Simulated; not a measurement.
End structure of a constructed model of the (0001) surface of hcp Co, ferromagnetic, (√3x√3)R30° surface alloy, Mn on one Co site of the top plane (bottom of the slab: a bare face, its two planes held):

```yaml
crystal:
  lattice:
    - [3.73938, 2.15893, 0.00000]
    - [-3.73938, 2.15893, 0.00000]
    - [0.00000, 0.00000, 26.50000]
  atoms:
    - { symbol: Co, position: [0.33333, 0.00000, 0.30929] }
    - { symbol: Co, position: [0.66667, 0.66667, 0.30929] }
    - { symbol: Co, position: [0.00000, 0.33333, 0.30929] }
    - { symbol: Co, position: [0.33333, 0.33333, 0.38538] }
    - { symbol: Co, position: [0.66667, 0.00000, 0.38538] }
    - { symbol: Co, position: [0.00000, 0.66667, 0.38538] }
    - { symbol: Co, position: [0.33333, 0.99967, 0.46211] }
    - { symbol: Co, position: [0.66700, 0.66700, 0.46211] }
    - { symbol: Co, position: [0.99967, 0.33333, 0.46211] }
    - { symbol: Co, position: [0.33333, 0.33333, 0.53730] }
    - { symbol: Co, position: [0.66667, 0.00000, 0.53841] }
    - { symbol: Co, position: [0.00000, 0.66667, 0.53841] }
    - { symbol: Co, position: [0.33333, 0.00190, 0.61406] }
    - { symbol: Co, position: [0.66476, 0.66476, 0.61406] }
    - { symbol: Co, position: [0.00190, 0.33333, 0.61406] }
    - { symbol: Mn, position: [0.33333, 0.33333, 0.69643] }
    - { symbol: Co, position: [0.66667, 0.00000, 0.68678] }
    - { symbol: Co, position: [0.00000, 0.66667, 0.68678] }
```

Set-up: 18 atoms, 10.1 Å thick at the start with caps and adatoms (thin: gaps and levels are the slab's own); mesh 10x10x1; 0.1 eV smearing; dipole correction on; 6 atoms held, the rest relaxed; symmetry of the start imposed; spin-polarised, ending with about 23.1 μB a cell, the Co moments parallel to each other and the Mn moment opposite to them; orders that need a larger cell were not tried, no spin-orbit, no U. It is one candidate, not shown to be the stable structure of the face.

### Question
What work function of the top face does PBE give?

### Answer
4.77 eV
